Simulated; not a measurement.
Starting structure for I on the 1x1 (111) surface of fcc Rh, one in a 2x2 cell, started at the site 'hollow Rh-Rh-Rh over Rh at depth 4.4 Å'.

```yaml
crystal:
  lattice:
    - [5.41644, 0.00000, 0.00000]
    - [-2.70822, 4.69077, 0.00000]
    - [0.00000, 0.00000, 26.00000]
  atoms:
    - { symbol: Rh, position: [0.16667, 0.33333, 0.37435] }
    - { symbol: Rh, position: [0.16667, 0.83333, 0.37435] }
    - { symbol: Rh, position: [0.66667, 0.33333, 0.37435] }
    - { symbol: Rh, position: [0.66667, 0.83333, 0.37435] }
    - { symbol: Rh, position: [0.33333, 0.16667, 0.45810] }
    - { symbol: Rh, position: [0.33333, 0.66667, 0.45810] }
    - { symbol: Rh, position: [0.83333, 0.16667, 0.45810] }
    - { symbol: Rh, position: [0.83333, 0.66667, 0.45810] }
    - { symbol: Rh, position: [0.00000, 0.00000, 0.54190] }
    - { symbol: Rh, position: [0.00000, 0.50000, 0.54190] }
    - { symbol: Rh, position: [0.50000, 0.00000, 0.54190] }
    - { symbol: Rh, position: [0.50000, 0.50000, 0.54190] }
    - { symbol: Rh, position: [0.16667, 0.33333, 0.62565] }
    - { symbol: Rh, position: [0.16667, 0.83333, 0.62565] }
    - { symbol: Rh, position: [0.66667, 0.33333, 0.62565] }
    - { symbol: Rh, position: [0.66667, 0.83333, 0.62565] }
    - { symbol: I, position: [0.33333, 0.16667, 0.71873] }
```

Level of theory: PBE (plane waves to 420 eV, PAW).

Model: 17-atom slab, 6.5 Å thick at the start under the adsorbate (thin: gaps and levels are the slab's own), 6x6x1 mesh, Fermi-Dirac 0.1 eV, dipole correction, 8 atoms held, the rest relaxed; held to the start's symmetry, so lower structures may exist; no spin, no spin-orbit, no U, no dispersion correction. Held atoms (counted from 1): 1, 2, 3, 4, 5, 6, 7, 8.

Which atoms move most when this structure relaxes, how far, and what energy is gained?

the energy falls by 0.19 eV. At the end it is bonded to 3 Rh. In PBE it is, or lies within 0.03 eV of, the lowest of the starts that converged. Moves over a fifth of the largest (Å, atoms counted from 1):

| atom | Δx | Δy | Δz |
|---|---|---|---|
| I17 | 0.00 | 0.00 | -0.23 |

Path of the relaxation:

```csv
step,E − E_final (eV),largest force component (eV/Å)
1,0.189,1.146
2,0.007,0.225
3,0.001,0.130
4,0.000,0.012
5,0.000,0.012
```
